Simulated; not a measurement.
System: antifluorite Li2Se. Method: LDA (plane waves, PAW).

Run with plane-wave cutoff 520 eV, 10×10×10 k mesh, Fermi–Dirac smearing 0.01 eV, scalar-relativistic PAW data made under PBE.

The cell has the measured lattice: a = 6.0019 Å, b = 6.0019 Å, c = 6.0019 Å, α = 90.00°, β = 90.00°, γ = 90.00°.

Estimate the band gap and smallest direct gap on the k points sampled that the calculation returns.


band gap: 2.81 eV (indirect)
smallest direct gap on the k points sampled: 3.20 eV

Note: cell and atoms aren't relaxed at this level (pressure -2.6 GPa).

Spin–orbit coupling is not included.

It cost very roughly 7 core-seconds of CPU time.
